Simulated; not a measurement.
Ti2C (R-3m), PBEsol, DFPT electron-phonon coupling, linearised Boltzmann equation: phonon-limited resistivity 38.4 μΩ·cm at 300 K along z (a = (1.53, 0.88, 4.77) Å; b = (-1.53, 0.88, 4.77) Å; c = (0.00, -1.76, 4.77) Å), 55.5 μΩ·cm at 400 K, current-weighted mean free path 5.6 nm, Drude plasma energy 2.99 eV.

What temperature coefficient of resistance follows, and how does it compare with 1/T?

(ρ₄₀₀ − ρ₃₀₀)/(100 K × ρ₃₀₀) = 4.45×10⁻³ K⁻¹, against 1/T = 3.33×10⁻³ K⁻¹ for a resistivity proportional to T. It lies higher because phonons are still being populated at 300 K; impurities would add a constant and lower it.

What Drude relaxation time do resistivity and plasma energy imply?

ω_p = 4.54e15 s⁻¹, so τ = 1/(ε₀ ω_p² ρ) = 14.3 fs, a damping ħ/τ of 46.2 meV.

What is the classical skin depth at 10 GHz (nonmagnetic, μ₀ = 1.257×10⁻⁶ H/m)?

δ = √(ρ/(π f μ₀)) = 3120 nm.

A metal at this level (no band gap). Only scattering by harmonic phonons is included (no impurities, grain boundaries, electron-electron scattering or thermal expansion). Spin-orbit coupling is left out. Halving the electron mesh (32x32x32) moves the resistivity by up to 2 % at 300 K, the mean free path by up to 2 %. Smearing 0.20 eV; phonons on a 5x5x5 q mesh, which this run doesn't test.

Computed structure with no diffraction record at hand here (it may be known, metastable or hypothetical): Ti2C (R-3m).
